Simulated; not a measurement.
The structure below was relaxed with plane-wave PAW DFT at the PBEsol level (unnamed code 420 eV), without spin-orbit coupling, at pressure −1 GPa.

```
CELL_PARAMETERS angstrom
      0.00000     3.89075     3.89075
      3.89075     0.00000     3.89075
      3.89075     3.89075     0.00000
ATOMIC_POSITIONS crystal
  K  0.25000 0.25000 0.25000
  K  0.75000 0.75000 0.75000
  Se 0.00000 0.00000 0.00000
```

Problem. Find the space group and the Wyckoff positions.

Solution. Space group Fm-3m (No. 225); a = 7.782 Å, b = 7.782 Å, c = 7.782 Å, α = 90.00°, β = 90.00°, γ = 90.00°

| atom | site | symmetry | x | y | z |
|---|---|---|---|---|---|
| K | 8c | -43m | 0.2500 | 0.2500 | 0.2500 |
| Se | 4a | m-3m | 0.0000 | 0.0000 | 0.0000 |

Problem. Describe the coordination.

Solution. The crystal has 12 atoms in its conventional cell. Conventional cell: a = b = c = 7.7815 Å, α = β = γ = 90.00°. K has 4 Se at 3.369 Å (tetrahedral). Se sees 8 K at 3.369 Å (cubic). (Neighbours: up to the widest gap in distance over summed covalent radii, below 1.35, at either atom; cation-cation and far metal-metal contacts left out.)

Load acts through the strain it causes; cell and atoms are relaxed under it. No phonon test of stability was made. The cell was made from K2Se in the anti-fluorite structure (space group Fm-3m, No. 225) by this change: pressure −1 GPa.
